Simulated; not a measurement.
Start of a relaxation of (SrTiO3)4/(KNbO3)4 cubic perovskite (001) superlattice on SrTiO3 (KNbO3 held in this type, which need not be the stable form; untilted, as the cell's symmetry holds it, where a distortion can lie lower):

```xyz
40
Lattice="3.9365 0.0000 0.0000 0.0000 3.9365 0.0000 0.0000 0.0000 32.3071" Properties=species:S:1:pos:R:3 pbc="T T T"
Sr     0.0000     0.0000     0.0000
O      1.9682     1.9682     0.0000
Ti     1.9682     1.9682     1.9682
O      1.9682     0.0000     1.9682
O      0.0000     1.9682     1.9682
Sr     0.0000     0.0000     3.9365
O      1.9682     1.9682     3.9365
Ti     1.9682     1.9682     5.9047
O      1.9682     0.0000     5.9047
O      0.0000     1.9682     5.9047
Sr     0.0000     0.0000     7.8730
O      1.9682     1.9682     7.8730
Ti     1.9682     1.9682     9.8412
O      1.9682     0.0000     9.8412
O      0.0000     1.9682     9.8412
Sr     0.0000     0.0000    11.8094
O      1.9682     1.9682    11.8094
Ti     1.9682     1.9682    13.7777
O      1.9682     0.0000    13.7777
O      0.0000     1.9682    13.7777
K      0.0000     0.0000    15.7968
O      1.9682     1.9682    15.7968
Nb     1.9682     1.9682    17.8670
O      1.9682     0.0000    17.8670
O      0.0000     1.9682    17.8670
K      0.0000     0.0000    19.9371
O      1.9682     1.9682    19.9371
Nb     1.9682     1.9682    22.0073
O      1.9682     0.0000    22.0073
O      0.0000     1.9682    22.0073
K      0.0000     0.0000    24.0774
O      1.9682     1.9682    24.0774
Nb     1.9682     1.9682    26.1476
O      1.9682     0.0000    26.1476
O      0.0000     1.9682    26.1476
K      0.0000     0.0000    28.2177
O      1.9682     1.9682    28.2177
Nb     1.9682     1.9682    30.2879
O      1.9682     0.0000    30.2879
O      0.0000     1.9682    30.2879
```

Calculation: PBE (plane waves to 420 eV, PAW). No spin–orbit coupling; the runs are not spin-polarised. Its k-point mesh 9×9×1, Fermi–Dirac width 0.05 eV.

Held fixed: cell quantities a, b, angles; free forces relaxed under 0.02 eV/Å.

### Question
What does it relax into, and how much energy is released?

### Answer
The energy falls by 1.633 eV, and the end has space group P4mm, which the start had and the run cannot lower.

```xyz
40
Lattice="3.9365 0.0000 0.0000 0.0000 3.9365 0.0000 0.0000 0.0000 33.6385" Properties=species:S:1:pos:R:3 pbc="T T T"
Sr     0.0000     0.0000     0.2589
O      1.9682     1.9682     0.2658
Ti     1.9682     1.9682     2.1523
O      1.9682     0.0000     2.2339
O      0.0000     1.9682     2.2339
Sr     0.0000     0.0000     4.1711
O      1.9682     1.9682     4.2162
Ti     1.9682     1.9682     6.1116
O      1.9682     0.0000     6.1884
O      0.0000     1.9682     6.1884
Sr     0.0000     0.0000     8.1224
O      1.9682     1.9682     8.1657
Ti     1.9682     1.9682    10.0540
O      1.9682     0.0000    10.1372
O      0.0000     1.9682    10.1372
Sr     0.0000     0.0000    12.1193
O      1.9682     1.9682    12.1190
Ti     1.9682     1.9682    13.9630
O      1.9682     0.0000    14.0605
O      0.0000     1.9682    14.0605
K      0.0000     0.0000    16.0201
O      1.9682     1.9682    16.3863
Nb     1.9682     1.9682    18.1937
O      1.9682     0.0000    18.5097
O      0.0000     1.9682    18.5097
K      0.0000     0.0000    20.4886
O      1.9682     1.9682    20.8620
Nb     1.9682     1.9682    22.6684
O      1.9682     0.0000    22.9830
O      0.0000     1.9682    22.9830
K      0.0000     0.0000    24.9644
O      1.9682     1.9682    25.3413
Nb     1.9682     1.9682    27.1482
O      1.9682     0.0000    27.4594
O      0.0000     1.9682    27.4594
K      0.0000     0.0000    29.4126
O      1.9682     1.9682    29.8227
Nb     1.9682     1.9682    31.6485
O      1.9682     0.0000    31.9421
O      0.0000     1.9682    31.9421
```
